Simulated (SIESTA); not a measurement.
Input and output of a self-consistent single point for a (110) slab of CsPbI3 (cut from a parent of space group no. 221; 10 atoms in the cell) (SIESTA).

Computed with GGA PBE, numerical atomic orbitals DZP, PseudoDojo PBE standard norm-conserving potentials (rewritten from UPF to PSML) run with SIESTA.

The change in words: vacuum of 12 angstrom (first run: 14 Å). Reference geometry:
```xyz
10
Lattice="6.2585 0.0000 0.0000 0.0000 8.8509 0.0000 0.0000 0.0000 20.6382" Properties=species:S:1:pos:R:3 pbc="T T T"
Cs     0.0000     5.8591     9.2127
Pb     3.1293     1.4336     9.2127
I      3.1293     8.0718     7.0000
I      3.1293     3.6463     7.0000
I      0.0000     1.4336     9.2127
Cs     0.0000     1.4336    13.6382
Pb     3.1293     5.8591    13.6382
I      3.1293     3.6463    11.4254
I      3.1293     8.0718    11.4254
I      0.0000     5.8591    13.6382
```

Reference input (self-consistent single point, DFT, GGA PBE, numerical atomic orbitals DZP, PseudoDojo PBE standard norm-conserving potentials (rewritten from UPF to PSML)): XC.functional = GGA; XC.authors = PBE; potentials = PseudoDojo PBE standard; PAO.BasisSize = DZP; PAO.EnergyShift = 0.01 Ry; MeshCutoff = 300 Ry; kgrid.MonkhorstPack = 4 3 1; OccupationFunction = FD; ElectronicTemperature = 0.01 eV; MaxSCFIterations = 150; SCF.Mixer.Method = Pulay; SCF.Mixer.Weight = 0.2. This run's input differs from it in these lines:

```diff
@@ -15,3 +15,3 @@
      0.000000000    8.850926000    0.000000000
-     0.000000000    0.000000000   20.638194000
+     0.000000000    0.000000000   18.638193000
 %endblock LatticeVectors
@@ -19,12 +19,12 @@
 %block AtomicCoordinatesAndAtomicSpecies
-     0.000000000    0.661972000    0.446391000  1
-     0.500000000    0.161972000    0.446391000  2
-     0.500000000    0.911972000    0.339177000  3
-     0.500000000    0.411972000    0.339177000  3
-     0.000000000    0.161972000    0.446391000  3
-     0.000000000    0.161972000    0.660823000  1
-     0.500000000    0.661972000    0.660823000  2
-     0.500000000    0.411972000    0.553604000  3
-     0.500000000    0.911972000    0.553604000  3
-     0.000000000    0.661972000    0.660823000  3
+     0.000000000    0.661972000    0.440638000  1
+     0.500000000    0.161972000    0.440638000  2
+     0.500000000    0.911972000    0.321920000  3
+     0.500000000    0.411972000    0.321920000  3
+     0.000000000    0.161972000    0.440638000  3
+     0.000000000    0.161972000    0.678080000  1
+     0.500000000    0.661972000    0.678080000  2
+     0.500000000    0.411972000    0.559356000  3
+     0.500000000    0.911972000    0.559356000  3
+     0.000000000    0.661972000    0.678080000  3
 %endblock AtomicCoordinatesAndAtomicSpecies
```

Output, abridged:

```
        iscf     Eharris(eV)        E_KS(eV)     FreeEng(eV)     dDmax    Ef(eV) dHmax(eV)
   scf:    1    -7184.176837    -7179.420535    -7179.420535  0.833594 -4.117060  9.815701
   scf:    2    -7185.326444    -7183.013118    -7183.013118  0.113152 -3.686535  3.854713
   scf:    3    -7183.429232    -7183.593694    -7183.593698  0.099909 -3.645726  1.537543
   scf:    4    -7182.349744    -7183.345250    -7183.345250  0.104729 -3.595015  2.998174
   scf:    5    -7172.142254    -7180.473594    -7180.477438  0.283925 -3.570199  6.434360
   [... 10 lines left out ...]
   scf:   16    -7183.797612    -7183.797611    -7183.797612  0.000102 -3.557171  0.001037
   scf:   17    -7183.797612    -7183.797612    -7183.797612  0.000041 -3.557053  0.000516
   scf:   18    -7183.797612    -7183.797612    -7183.797612  0.000014 -3.557008  0.000145
   scf:   19    -7183.797612    -7183.797612    -7183.797612  0.000007 -3.556996  0.000064
SCF Convergence by DM+H criterion
max |DM_out - DM_in|         :     0.0000070083
max |H_out - H_in|      (eV) :     0.0000644242
SCF cycle converged after 19 iterations

Using DM_out to compute the final energy and forces

siesta: E_KS(eV) =            -7183.7976

siesta: E_KS - E_eggbox =     -7183.7976

siesta: Atomic forces (eV/Ang):
     1   -0.000000   -0.000051   -0.430347
     2    0.000000   -0.000146   -2.165991
     3    0.000000    0.129996    0.671025
     4    0.000000   -0.130231    0.671138
     5    0.000000    0.000013    0.366002
     6   -0.000000   -0.000012   -0.596282
     7   -0.000000    0.000349   -0.814862
     8    0.000000    0.703805    1.072407
     9   -0.000000   -0.703553    1.072209
    10    0.000000   -0.000022    0.153593
   Tot   -0.000000    0.000148   -0.001109
   Max    2.165991
   [... lines left out ...]
siesta: FreeEng =     -7183.797612
   [... lines left out ...]

siesta: Cell volume =       1032.443372 Ang**3

siesta: Pressure (static):
siesta:                Solid            Molecule  Units
siesta:          -0.00001636          0.00000588  Ry/Bohr**3
siesta:          -0.00150219          0.00054011  eV/Ang**3
siesta:          -2.40677614          0.86535283  kBar

siesta: Electric dipole (a.u.)  =    0.000000   -0.000000    4.387859
siesta: Electric dipole (Debye) =    0.000000   -0.000000   11.152824
```

The run converged in 19 iterations. Against the reference run the free energy goes down by 4.3 meV/atom, the largest force goes from 2.186 to 2.166 eV/Å and the gap on the mesh goes from 0.259 to 0.296 eV. The slab is polar: one face is iodine only, the other holds Cs, Pb and I, and no dipole correction is set. Its dipole interacts with its periodic images across the vacuum, so these shifts mainly reflect the finite cell, and neither run gives the values of an isolated slab.

The starting cell has typed, rounded lattice constants, without a prior relaxation at this level. The slab is cut from that crystal, and its faces are unrelaxed. Its lattice was rescaled by up to half a per cent. Spin-orbit coupling is off. Spin polarisation is off, though cut faces can carry moments; a gap of a slab can lie between surface states. Values carry the incompleteness of an atom-centred basis. The basis of the alkali or alkaline-earth atoms may lack their empty d shell, which can raise the gap. Forces in this geometry exceed 1 eV/Å.

Cost on one core of a shared machine: roughly 2 min.
